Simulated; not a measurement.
**Electron-phonon data for V2GeC (P6_3/mmc)**

```xyz
8
Lattice="2.9699 0.0000 0.0000 -1.4849 2.5720 0.0000 0.0000 0.0000 12.0744" Properties=species:S:1:pos:R:3 pbc="T T T"
V      1.4849     0.8573     7.1019
V      0.0000     1.7147     4.9725
V      0.0000     1.7147     1.0647
V      1.4849     0.8573    11.0097
Ge     1.4849     0.8573     3.0186
Ge     0.0000     1.7147     9.0558
C      0.0000     0.0000     6.0372
C      0.0000     0.0000     0.0000
```

All values below come from PBEsol, DFPT electron-phonon coupling, linearised Boltzmann equation (plane waves, PAW, scalar-relativistic). How the cell was made: relaxed with this functional, without spin-orbit coupling.

- resistivity at 300 K = 21 (x), 21 (y), 30 (z) μΩ·cm
- resistivity at 77 K = 1.49 (x), 1.49 (y), 2.1 (z) μΩ·cm
- electron mean free path at 300 K (weighted by the current that each state carries) = 5.1 (x), 5.1 (y), 4.5 (z) nm
- electron-phonon coupling λ = 0.45
- transport coupling λ_tr = 0.51 (x), 0.51 (y), 0.53 (z)
- logarithmic mean phonon energy = 31 meV
- density of states at the Fermi level = 2.8 states/(eV·spin·cell)
- Drude plasma energy = 4.7 (x), 4.7 (y), 4.0 (z) eV

A metal at this level (no band gap). Only scattering by harmonic phonons is included (no impurities, grain boundaries, electron-electron scattering or thermal expansion). Spin-orbit coupling is left out. Halving the electron mesh (32x32x8) moves the resistivity by up to 1 % at 300 K, the mean free path by up to 3 %, the coupling by up to 3 %. Smearing 0.20 eV; phonons on a 5x5x2 q mesh, which this run doesn't test and which matters most at low temperature.

Computed structure with no diffraction record at hand here (it may be known, metastable or hypothetical): V2GeC (P6_3/mmc). Treated as nonmagnetic (a ferromagnetic start lost its moment, other orders weren't tried): V2GeC (P6_3/mmc).
